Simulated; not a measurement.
Surface: wurtzite AlN(10-10), 3x2 cell, 3 double layers, lowest double layer fixed; cell 9.3 x 10.0 Å; about 6 Å thick over the host's atoms, 24 atoms held. The numbers are results of PBE-D3(BJ) (plane waves to 420 eV, PAW), not measurements. k mesh 1 x 1 x 1. The slab states were run without spin polarisation. A thicker slab, a larger cell or a denser mesh can move such energies by a tenth of an eV or more. No zero-point or entropy terms are included. Each state was relaxed from one prepared geometry.

One SiH3CH3 a cell is brought to wurtzite AlN(10-10). Relaxed result near the molecule:

```csv
atom,x (Å),y (Å),z (Å)
N(3),1.566,4.342,6.366
N(12),0.005,6.843,7.222
Al(13),0.011,5.086,6.985
N(24),3.115,1.857,7.218
N(27),4.666,4.341,6.355
N(36),3.114,6.840,7.222
Al(37),3.119,5.055,7.075
Al(38),4.661,7.412,6.440
N(60),6.216,6.835,7.232
Si(a0),2.880,5.425,9.951
C(a1),4.236,6.658,10.315
H(a2),4.816,6.345,11.193
H(a3),4.905,6.779,9.451
H(a4),3.783,7.637,10.524
H(a5),1.541,5.948,9.566
H(a6),2.711,4.449,11.076
H(a7),3.282,4.422,8.846
```

**Question.** What is the adsorption energy against the free SiH3CH3 and the slab before, and how much of it is dispersion?

**Answer.** -0.75 eV (negative: bound); the D3 term gives -0.45 eV of it. Bonds to the surface: Al(37)-H(a7) 1.89 Å.

This adsorbed start lies 0.09 eV over the lowest one found with the same atoms.
